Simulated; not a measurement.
```yaml
crystal:
  lattice:
    - [3.84746, 0.00000, 0.00000]
    - [-1.92373, 3.33200, 0.00000]
    - [0.00000, 0.00000, 31.46802]
  atoms:
    - { symbol: Zn, position: [0.00000, 0.00000, 0.00008] }
    - { symbol: S, position: [0.00000, 0.00000, 0.07511] }
    - { symbol: Zn, position: [0.66667, 0.33333, 0.10011] }
    - { symbol: S, position: [0.66667, 0.33333, 0.17500] }
    - { symbol: Zn, position: [0.33333, 0.66667, 0.19999] }
    - { symbol: S, position: [0.33333, 0.66667, 0.27490] }
    - { symbol: Zn, position: [0.00000, 0.00000, 0.29988] }
    - { symbol: S, position: [0.00000, 0.00000, 0.37479] }
    - { symbol: Zn, position: [0.66667, 0.33333, 0.39992] }
    - { symbol: S, position: [0.66667, 0.33333, 0.47496] }
    - { symbol: Zn, position: [0.00000, 0.00000, 0.49996] }
    - { symbol: S, position: [0.00000, 0.00000, 0.57484] }
    - { symbol: Zn, position: [0.33333, 0.66667, 0.59997] }
    - { symbol: S, position: [0.33333, 0.66667, 0.67499] }
    - { symbol: Zn, position: [0.00000, 0.00000, 0.70015] }
    - { symbol: S, position: [0.00000, 0.00000, 0.77516] }
    - { symbol: Zn, position: [0.33333, 0.66667, 0.80016] }
    - { symbol: S, position: [0.33333, 0.66667, 0.87506] }
    - { symbol: Zn, position: [0.66667, 0.33333, 0.90004] }
    - { symbol: S, position: [0.66667, 0.33333, 0.97494] }
```

All values below come from PBE (plane waves to 420 eV, PAW). Scalar-relativistic, without spin–orbit coupling; PBE gaps are too small against experiment. Its k-point mesh 9×9×2, Fermi–Dirac width 0.01 eV.

Problem. Which polytype is this, and how does it compare with the cubic form?

Solution. ZnS 10H (hccchchhcc), stacking ACBACABABC, hexagonality 40 %, space group P3m1 (a stacking that need not occur in nature); +1.1 meV/atom against 3C, layer spacing over a = 0.8179 (ideal 0.8165).
